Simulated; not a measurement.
```
Ga2O3
1.0
    2.58983     1.44347     4.53293
   -2.41051     1.44347     4.43292
    0.08966    -2.88695     4.48293
Ga O
4 6
Direct
  0.64155   0.64607   0.64487
  0.14194   0.14692   0.14367
  0.35845   0.35393   0.35513
  0.85806   0.85308   0.85633
  0.75089   0.44655   0.05272
  0.05251   0.75068   0.44712
  0.24911   0.55345   0.94728
  0.55256   0.94636   0.25155
  0.94749   0.24932   0.55288
  0.44744   0.05364   0.74845
```

No spin polarisation.

The values are results of PBEsol/PAW, no spin-orbit coupling, not measurements. Γ-centred 8×8×8 mesh, Fermi–Dirac width 0.05 eV.

Question: Predict the gap character and stress.

Answer: The gap character is indirect, k = (0.125, 0, -1/4) in the run's primitive reciprocal basis → Γ and the stress (xx, yy, zz, yz, xz, xy; compression positive) is (0.36, 0.23, 0.37, -0.04, -3.26, -0.67) GPa.

The cells carry an imposed strain or load. No phonon test of stability was made. The cell was made from Ga$_{2}$O$_{3}$ in the corundum structure (space group R-3c, No. 167) by this change: tensor shear ε_xz = +2.00 %.
